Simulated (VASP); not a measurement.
**BAs: energy against strain**

BAs (zinc blende, F-43m, 13.332 Å³/atom and stress up to 0.01 GPa in the relaxed cell, cube axes along x, y and z) under an equal strain ε along x and y, with z held. LDA in VASP (plane waves, PAW), 600 eV, 12×12×12 Γ-centred mesh, Gaussian smearing 0.05 eV; ions are relaxed, or left where forces stay under 0.02 eV/Å, within the symmetry of each cell.

Here s stands for strain and y for E less E0.

| strain (%) | E less E0 (meV/atom) |
|---|---|
| -3.00 | ? |
| -1.50 | 7.14 |
| -1.00 | 3.15 |
| -0.50 | 0.79 |
| 0.00 | 0.00 |
| 0.50 | 0.73 |
| 1.00 | 2.93 |
| 1.50 | 6.56 |

The 7 complete rows are fitted with a parabola, y against s. Least squares gives y = -0.002 - 0.1600·s + 3.0448·s². Residuals (row less fit): 0.051, -0.053, -0.049, 0.002, 0.051, 0.047, -0.049; standard error 0.061 (degrees of freedom: 4). Twice the quadratic coefficient over the volume, 2 × 3.0448 meV × 10⁴ × 0.1602 / 13.332 Å³, is the elastic constants 2(C11 + C12) = 732 ± 6 GPa (± standard error of the fit, which holds the terms cut off).

Question: Predict the withheld y at s = -3.00 from the fit, and compare with the calculation.

Answer: y = -0.002 - 0.1600 × (-3.0) + 3.0448 × (-3.0)² = 27.881 meV/atom. The calculation gives 29.44 meV/atom, 1.559 meV/atom above the prediction (5.3 % of the calculated value). The row lies outside the fitted rows, so this is an extrapolation. From the scatter of the fitted rows alone, a prediction at this place has a standard error of 0.234 meV/atom, so the miss is 6.7 times that.

A polynomial of degree 3 through the 12 other runs of the series gives 29.41 there, so most of the miss is curvature that the fit leaves out. Rows are the converged runs of the series near zero and its far end; series whose fitted rows scatter by over a few per cent of the range, as at a crossing or softening among them, aren't shown in this form, nor equations of state whose B0' disagrees with the runs' pressures. Most that stay on the fit to the last digits aren't either.
